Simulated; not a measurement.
# CuIr2S4: response to strain

Take CuIr2S4 in the spinel structure (space group Fd-3m, No. 227; a = 9.7826 Å) as the base. Axes: x, y, z lie along the cube axes.

Strains are applied to the cell and any free atomic positions relax; under biaxial strain the out-of-plane vector relaxes too.

Calculations: DFT with PBEsol, PAW potentials and a 420 eV plane-wave cutoff, no SOC.

Notes on the quantities. pressure: mean of the normal stresses, compression positive.

| variant | pressure | shortest interatomic distance | space group |
|---|---|---|---|
| base | 0.0 GPa | 2.283 Å | Fd-3m (No. 227) |
| biaxial strain +0.79 %, plane normal [111], relaxed out of plane | -1.0 GPa | [?] | R-3m (No. 166) |
| isotropic strain −2.96 % | [?] | 2.172 Å | Fd-3m (No. 227) |
| tensor shear ε_xz = −3.21 % | 0.0 GPa | [?] | Imma (No. 74) |

Some entries are withheld; estimate them.


- biaxial strain +0.79 %, plane normal [111], relaxed out of plane, shortest interatomic distance: 2.286 Å
- isotropic strain −2.96 %, pressure: 14.9 GPa
- tensor shear ε_xz = −3.21 %, shortest interatomic distance: 2.271 Å

Without a gap, meshes like the base's 7×7×7 leave anisotropic stresses uncertain by several tenths of a GPa, and small strain energies with them. Whether these cells are dynamically stable was not tested. The base started in I4_1/amd and relaxed to Fd-3m at this level. The final runs are not spin-polarised.
